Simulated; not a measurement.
Terminations of the (110) surface of germanium, measured from the surface 'H on every dangling bond'. Atoms come from or go to: Br: ½ Br2(g), C: graphite, Cl: ½ Cl2(g), F: ½ F2(g), Ge: germanium, H: ½ H2(g), P: black phosphorus, S: ⅛ S8(g), Si: silicon. ΔE is the energy of forming the row's surface from that one (negative: more stable at these reservoirs); the vacuum level's shift is aligned on the shared bottom. No zero-point or thermal terms. These are constructed structures in small cells; real faces may alloy, dewet or reconstruct in larger ones, and not all known structures of the face are among them. Slabs of about 15 Å, Fermi-Dirac smearing of 0.025 eV. Bottom of the slabs: built like the top, H on every dangling bond, free. Relaxed from the named starts with such symmetry as they have, on meshes of like density (where symmetry makes the top atoms equivalent they can't buckle, so the bare faces with Si on all surface atoms stay flat and can lie well above a buckled state); energies extrapolated to zero smearing; spin only where a row says so; no spin-orbit coupling, no U. Brackets mark spin-polarised runs, whose order is one that fits the cell. Where a second, spin-polarised start was run, the lower counts. A dash marks a value that is undefined for that row (no clear gap, or no work function of a gapped slab) or was not read reliably on its mesh.

Computed with PBE (plane waves to 420 eV, PAW).

| surface | atoms added per 1x1 | ΔE per 1x1 (eV) | shift of the vacuum level (eV) | work function (eV) |
|---|---|---|---|---|
| C on one of 2 atoms under the surface, Cl on every dangling bond (like top atoms buckled by 0.7 Å) | +1 C, +2 Cl, -1 Ge, -2 H | -0.25 | 1.88 | 6.29 |
| SH on every dangling bond | +2 S | ? | 0.76 | – |
| Si on all surface atoms, no caps | -2 Ge, -2 H, +2 Si | 1.77 | 0.45 | 4.70 |
| Si on one of 2 surface atoms, no caps | -1 Ge, -2 H, +1 Si | 1.22 | 0.31 | 4.72 |
| Br on every dangling bond | +2 Br, -2 H | ? | 1.30 | – |
| P on one of 2 atoms under the surface, no caps (like top atoms buckled by 0.9 Å) [spin start, no net moment] | -1 Ge, -2 H, +1 P | 1.04 | 0.19 | 4.15 |
| Si on one of 2 atoms under the surface, no caps (like top atoms buckled by 0.8 Å) | -1 Ge, -2 H, +1 Si | 0.99 | 0.24 | 4.57 |
| Si on the surface atoms and those under them, no caps | -4 Ge, -2 H, +4 Si | ? | 0.38 | – |
| Si on one of 2 atoms of the third shell, no caps (like top atoms buckled by 0.8 Å) | -1 Ge, -2 H, +1 Si | 1.00 | 0.21 | 4.57 |
| F on every dangling bond | +2 F, -2 H | -5.87 | 2.62 | – |
| Cl on a one-bond Ge at depth 0.0 Å, H on the other 1 dangling bonds | +1 Cl, -1 H | ? | 1.17 | – |
| P on one of 2 atoms under the surface, H on every dangling bond [spin start, no net moment] | -1 Ge, +1 P | 0.64 | -0.46 | – |

**Question.** Fill in the missing entries.

**Answer.** 
- SH on every dangling bond, ΔE per 1x1 (eV): -1.03
- Br on every dangling bond, ΔE per 1x1 (eV): -1.75
- Si on the surface atoms and those under them, no caps, ΔE per 1x1 (eV): 1.73
- Cl on a one-bond Ge at depth 0.0 Å, H on the other 1 dangling bonds, ΔE per 1x1 (eV): -1.45
